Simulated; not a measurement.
Start from Si in the diamond structure (space group Fd-3m, No. 227).

```
Si
1.0
    0.00000     2.73515     2.73515
    2.73515     0.00000     2.73515
    2.73515     2.73515     0.00000
Si
2
Direct
  0.00000   0.00000   0.00000
  0.25000   0.25000   0.25000
```

Cartesian axes are those of the cell as printed.

Level of theory: plane-wave PAW DFT at the PBE level (unnamed code 420 eV), no SOC.

Base values:

Pressure: 0.0 kbar
Band gap: 0.61 eV
Valence-band top at Γ: 0.00, 0.00, 0.00 eV

It is then changed as follows: uniaxial strain ε_zz = −2.50 %, all other strain components held at zero; the atoms relax in the strained cell.

Q: What happens to the pressure?

A: The pressure (mean of the normal stresses, compression positive) goes from zero to 23.5 kbar.

Q: What happens to the band gap?

A: The band gap decreases by 0.31 eV to 0.30 eV.

Q: Estimate the effect on the valence-band top at Γ.

A: The valence-band top at Γ (three highest levels, from the VBM) becomes 0.00, -0.17, -0.17 eV (base: 0.00, 0.00, 0.00 eV).

No phonon test of stability was made.
